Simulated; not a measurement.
Surface: C(111) 1x1 surface, 12 top atoms, 3 bilayers, bottom bilayer H-capped and fixed, every top atom capped by H; cell 7.5 x 8.7 Å; H removed to leave two neighbouring bare sites; about 5 Å thick over the host's atoms, 36 atoms held. Method: PBE-D3(BJ) (plane waves to 420 eV, PAW). Sampling: 2x1x1 k points. Some slab states were started with spin and the others were run without it. Slab thickness, cell and mesh are as stated and are not converged limits. No zero-point or entropy terms are included. Each state was relaxed from one prepared geometry.

One Cl2 a cell is brought to C(111):H with two neighbouring bare sites. Relaxed result near the molecule:

```
atom     x (Å)   y (Å)  z (Å)
------  ------  ------  -----
C(0)    -0.010  -0.018  6.697
C(1)     1.241   2.154  6.730
C(2)     1.254   0.710  6.224
C(3)    -0.009   2.901  6.240
H(14)   -0.014  -0.039  7.796
C(16)    1.253   6.544  6.703
C(17)    1.255   5.088  6.239
H(29)   -0.019   4.366  7.821
H(30)    1.242   6.565  7.805
C(31)    2.519  -0.012  6.704
C(34)    2.515   2.902  6.285
H(45)    2.520  -0.026  7.805
H(46)    3.813   2.154  7.828
C(47)    2.525   4.377  6.730
C(48)    3.782   6.545  6.697
C(49)    3.784   5.089  6.224
H(61)    3.793   6.560  7.796
C(63)   -1.270   2.172  6.709
H(77)   -1.288   2.173  7.810
C(78)    5.041   4.354  6.704
H(92)    5.051   4.356  7.806
Cl(a0)   2.613   4.547  8.585
Cl(a1)   1.139   1.993  8.585
```

Task: What is the energy change on arrival against the free Cl2 and the slab before, and how much of it is dispersion?

Result: -4.30 eV (negative: bound); the D3 term gives -0.57 eV of it. Bonds to the surface: C(1)-Cl(a1) 1.86 Å, C(47)-Cl(a0) 1.86 Å. A bond of the molecule or of the site has already stretched, broken or formed on arrival.
